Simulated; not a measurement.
PbSe: energy against volume

PbSe (rock salt, Fm-3m, 29.475 Å³/atom at rest, cube axes along x, y and z) under an equal strain ε along all three axes. r2SCAN in a plane-wave DFT program (PAW, default set), 500 eV, 9×9×9 Γ-centred mesh, Fermi-Dirac smearing 0.05 eV; ions are relaxed within the symmetry of each cell.

Here V stands for volume and E for E less E0.

| volume (Å³/atom) | E less E0 (meV/atom) | pressure (GPa) |
|---|---|---|
| 27.742 | 18.12 | 3.54 |
| 28.169 | 10.00 | 2.56 |
| 28.600 | 4.35 | 1.65 |
| 29.035 | 1.06 | 0.79 |
| 29.475 | 0.00 | -0.01 |
| 29.920 | 1.07 | -0.75 |
| 30.368 | 4.16 | -1.44 |
| 30.822 | 9.17 | -2.09 |
| 31.279 | 16.00 | -2.69 |
| 32.208 | ? | ? |

Q: Fit E against V with the third-order Birch-Murnaghan form, a cubic in V^(-2/3), and predict the withheld value at V = 32.208.

A: With u = V^(-2/3) - 0.1049, the rows have u = 0.0042210, 0.0031154, 0.0020275, 0.0009568, -0.0000993, -0.0011410, -0.0021640, -0.0031754, -0.0041686. Least squares gives E = 0.008 + 171.6·u + 968637·u² + 1741985·u³. Residuals (row less fit): -0.001, 0.003, -0.002, 0.000, -0.001, -0.001, 0.005, -0.004, 0.001; standard error 0.004 (degrees of freedom: 5). Its minimum lies at u = -0.0000886, so V0 = (0.1048114)^(-3/2) = 29.47. There d²E/du² = 1936000 and d³E/du³ = 1.045e7, so B0 = (4/9) × 29.47^(-7/3) × 1936000 × 0.160218 = 51.4 GPa (the last factor turns the table's units into GPa). At the withheld row, u = -0.0061150, so E = 0.008 + 171.6 × (-0.0061150) + 968637 × (-0.0061150)² + 1741985 × (-0.0061150)³ = 34.781 meV/atom. The calculation gives 34.77 meV/atom, 0.011 meV/atom below the prediction. The row lies outside the fitted rows, so this is an extrapolation. The fitted rows scatter only by rounding.

Other structures, which can take over under pressure, weren't tried. Rows are the converged runs of the series near zero and its far end; series whose fitted rows scatter by over a few per cent of the range, as at a crossing or softening among them, aren't shown in this form.
